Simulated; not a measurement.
CsCl-type MnPd, treated with PBE (PAW).

Settings: plane-wave cutoff 500 eV, spin-polarised start, scalar-relativistic PAW data made under PBE.

Computed at the level's own relaxed cell.

Task: What does this level give for the equilibrium volume per atom and equilibrium lattice constant a?

Result: 
* **equilibrium volume per atom**: 15.22 Å³/atom
* **equilibrium lattice constant a**: 3.122 Å

Note: the magnetic order was assumed, not searched for or taken from measurement; the relaxation could not lower the start's symmetry, so the cell can be a saddle point above a distorted one.

Computed values are for the static lattice.
